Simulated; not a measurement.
We consider wurtzite ZnTe (metastable phase), described by RPBE (plane waves, PAW).

Numerical settings: plane-wave cutoff 520 eV, 12×12×6 k mesh (along the axes of the cell as run), Fermi–Dirac smearing 0.01 eV, scalar-relativistic PAW data made under PBE.

Shape and atoms are relaxed at each volume.

Pressure at four volumes; x = ln(V/30.762 Å³). One pressure is withheld.

| V (Å³/atom) | x | P (GPa) |
|---|---|---|
| 29.532 | -0.0408 | ? |
| 30.147 | -0.0202 | 0.800 |
| 30.762 | 0.0000 | 0.002 |
| 31.993 | 0.0392 | -1.343 |

Problem. Pass a parabola P(x) through the three rows shown, estimate the bulk modulus and its pressure derivative near zero pressure, and predict the withheld pressure.

Solution. Slopes between the rows: (0.002 − (0.800))/(0.0000 − (-0.0202)) = -39.50 and (-1.343 − (0.002))/(0.0392 − (0.0000)) = -34.31 GPa. Their difference over the span 0.0594 is c = 5.19/0.0594 = 87.4 GPa, so P(x) = 0.800 + (-39.50)(x − (-0.0202)) + 87.4 (x − (-0.0202))(x − (0.0000)). At the middle row B = −dP/dx = −[-39.50 + 87.4 × 0.0202] = 37.7 GPa, and B′ = dB/dP = 2c/B = 4.6. At x = -0.0408 the parabola gives 1.687 GPa; the run gives 1.691 GPa. The Birch–Murnaghan fit to the energies at all volumes has B0 = 37.6 GPa and B′ = 4.7.

Note: the cell is over a tenth larger than the published one: the level's own overestimate first of all, though another phase or state, or a fault of the published cell, is possible; the bulk modulus comes from volumes at which shape and atoms were relaxed.

Spin–orbit coupling is not included.

The program is an electronic-structure code.
